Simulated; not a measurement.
# GeTe: pressure 30 GPa

Base system: GeTe (space group R3m, No. 160; a = 4.162 Å, c = 10.463 Å (hexagonal axes)).

Perturbation: a hydrostatic pressure of 30 GPa.

Method: Kohn–Sham DFT with the PBEsol functional, run with PAW and 420 eV plane waves, no spin-orbit coupling. Γ-centred 10×10×10 mesh, Fermi–Dirac width 0.05 eV.

- Volume per atom: 19.17 Å³ (base 26.16 Å³)
- Space group: R-3m (No. 166) (base R3m (No. 160))
- Shortest interatomic distance: 2.676 Å (base 2.833 Å)
- Enthalpy H = E + PV relative to the base's energy: +4.08 eV/atom
- Band gap: zero (an upper bound: an edge found on the path is not a true extremum; the base alone) (base 0.51 eV)

A case with no gap was solved on a k-mesh chosen for an insulator, which is coarse for it. Spin-orbit coupling, missing from the scalar runs, can matter with Te. Load acts through the strain it causes; cell and atoms are relaxed under it. Stability against distortions was not tested. No other phases were tried under pressure. The final runs are not spin-polarised.
